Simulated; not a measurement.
System: SrAlGeH (P3m1, No. 156, 4 atoms in the cell; start mp-980057). Method: PBEsol (plane waves, PAW).

Numerical settings: plane-wave cutoff 500 eV, 12×12×8 k mesh (along the axes of the cell as run), Fermi–Dirac smearing 0.05 eV, scalar-relativistic PAW data made under PBE.

Cell (relaxed at this level):

AlSrGeH is taken in the trigonal space group P3m1 (No. 156), Pearson symbol hP4. Conventional cell: a = b = 4.230 Å, c = 4.838 Å, α = β = 90.00°, γ = 120.00°. Sr on 1b sees 3 H at 2.484 Å and 3 Ge at 3.249 Å and 3 Ge at 3.637 Å and 3 Al at 3.293 Å and 3 Al at 3.588 Å. Al on 1a sees 1 H at 1.755 Å and 3 Ge at 2.490 Å and 3 Sr at 3.293 Å and 3 Sr at 3.588 Å. Ge on 1c is surrounded by 3 Al at 2.490 Å and 3 Sr at 3.249 Å and 3 Sr at 3.637 Å. H on 1a is surrounded by 1 Al at 1.755 Å and 3 Sr at 2.484 Å (tetrahedral). (Neighbours: up to the widest gap in distance over summed covalent radii, below 1.35, at either atom; cation-cation and far metal-metal contacts left out.)

Give the computed band gap.


- band gap = 0.58 eV (on the SCF k mesh)

Note: the relaxation could not lower the start's symmetry, so the cell can be a saddle point above a distorted one.

Spin–orbit coupling is not included.

The computed numbers hold no vibrational or temperature effects.

The result took very roughly 4 core-minutes.

A start named mp-… is a Materials Project structure, which need not be a measured phase.
